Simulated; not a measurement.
```xyz
20
Lattice="3.4460 0.0000 0.0000 -1.7230 2.9844 0.0000 0.0000 0.0000 28.1868" Properties=species:S:1:pos:R:3 pbc="T T T"
Be     0.0000     0.0000     0.0026
S      0.0000     0.0000     2.1233
Be     0.0000     3.9791     2.8291
S      0.0000     3.9791     4.9396
Be     0.0000     1.9896     5.6436
S      0.0000     1.9896     7.7554
Be     0.0000     0.0000     8.4594
S      0.0000     0.0000    10.5713
Be     0.0000     3.9791    11.2752
S      0.0000     3.9791    13.3872
Be     0.0000     1.9896    14.0911
S      0.0000     1.9896    16.2030
Be     0.0000     0.0000    16.9069
S      0.0000     0.0000    19.0189
Be     0.0000     3.9791    19.7223
S      0.0000     3.9791    21.8346
Be     0.0000     1.9896    22.5435
S      0.0000     1.9896    24.6643
Be     0.0000     3.9791    25.3697
S      0.0000     3.9791    27.4803
```

Calculation: PBE (plane waves to 420 eV, PAW). Spin–orbit coupling is left out; PBE gaps are too small against experiment. Its k-point mesh 9×9×2, Fermi–Dirac width 0.01 eV.

Question: Which polytype is this, and how does it compare with the cubic form?

Answer: BeS 10H (hccccccchc), stacking ACBACBACBC, hexagonality 20 %, space group P3m1 (a stacking that need not occur in nature); +1.0 meV/atom against 3C, layer spacing over a = 0.8179 (ideal 0.8165).
